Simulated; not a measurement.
## What uniaxial strain ε_zz = +3.00 % does to PtS

Consider PtS (space group P4_2/mmc, No. 131; a = 3.475 Å, c = 6.067 Å). Axes: x, y, z lie along a, b, c of the conventional cell.

One thing is altered: the cell is stretched by 3.00 % along z with no lateral relaxation; the atoms relax in the strained cell.

Computed with PBEsol (PAW; 420 eV plane waves; spin-orbit coupling left out). Γ-centred 10×10×6 mesh, Fermi–Dirac width 0.05 eV.

The space group remains P4_2/mmc (No. 131) and the shortest interatomic distance goes up by 0.0302 Å, from 2.306 Å to 2.337 Å. The energy grows by 16 meV/atom and the band gap falls by 0.265 eV, from 0.52 eV to 0.26 eV. The gap character remains direct at M and the width of the top valence band increases by 0.16 eV to 1.78 eV. The electron mass becomes 0.67 mₑ along z, 1.4 mₑ across (at M) (base: 0.82 mₑ along c, 1.4 mₑ across (at M)) and the stress (xx, yy, zz, yz, xz, xy; compression positive) is (-3.72, -3.72, -9.04, 0.00, 0.00, 0.00) GPa.

With Pt present, leaving out spin-orbit coupling can change the band edges. Effective masses come from finite differences of ±0.01 Å⁻¹. Whether these cells are dynamically stable was not tested. A zero or small gap of PtS under uniaxial strain ε_zz = +3.00 % can be the functional's error rather than a property of the material.
